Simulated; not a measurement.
Starting structure for Cl on the unreconstructed (0001) surface of Ti2AlC (top plane Al), one in a 1x1 cell, started at the site 'hollow Al-Al-Al over C at depth 3.4 Å'.

```
CELL_PARAMETERS angstrom
      3.06600     0.00000     0.00000
     -1.53300     2.65523     0.00000
      0.00000     0.00000    33.00000
ATOMIC_POSITIONS crystal
  Al 0.33333 0.66667 0.29310
  Ti 0.66667 0.33333 0.36087
  C  0.00000 0.00000 0.39608
  Ti 0.33333 0.66667 0.43058
  Al 0.66667 0.33333 0.50000
  Ti 0.33333 0.66667 0.56942
  C  0.00000 0.00000 0.60392
  Ti 0.66667 0.33333 0.63913
  Al 0.33333 0.66667 0.70690
  Cl 0.00000 0.00000 0.75114
```

These are PBE (plane waves to 420 eV, PAW) values and carry that method's errors.

Set-up: 10 atoms, 13.7 Å thick at the start under the adsorbate; mesh 10x10x1; 0.1 eV smearing; dipole correction on; 4 atoms held, the rest relaxed; start symmetry kept, larger cells not searched; no spin, no spin-orbit, no U, no dispersion correction.

Where do the atoms end up after relaxation, and how much energy is released?

the energy falls by 0.32 eV. Largest moves (Å, atoms counted from 1):

```json
[
 {"atom": "Cl10", "Δx": "0.00", "Δy": "0.00", "Δz": "0.22"},
 {"atom": "Ti8", "Δx": "0.00", "Δy": "0.00", "Δz": "-0.02"},
 {"atom": "Al9", "Δx": "0.00", "Δy": "0.00", "Δz": "-0.02"}
]
```

Path of the relaxation:

```tsv
step	E − E_final (eV)	largest force component (eV/Å)
1	0.321	2.748
2	0.047	1.075
3	0.002	0.178
4	0.001	0.080
5	0.000	0.005
```
